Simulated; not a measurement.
System: WO₃ (P4/nmm, No. 129; high-temperature phase). Method: PBE (plane waves, PAW).

Settings: plane-wave cutoff 520 eV, no spin polarisation, scalar-relativistic PAW data made under PBE.

Computed at the level's own relaxed cell.

Task: Give the computed lattice constant a and lattice parameter c.

Result: 
* **lattice constant a**: 5.343 Å
* **lattice parameter c**: 4.017 Å

Note: held by symmetry at 0 K, a high-temperature phase can be a saddle point.

Spin–orbit coupling is not included.

The program is a quantum-chemistry and plane-wave code.
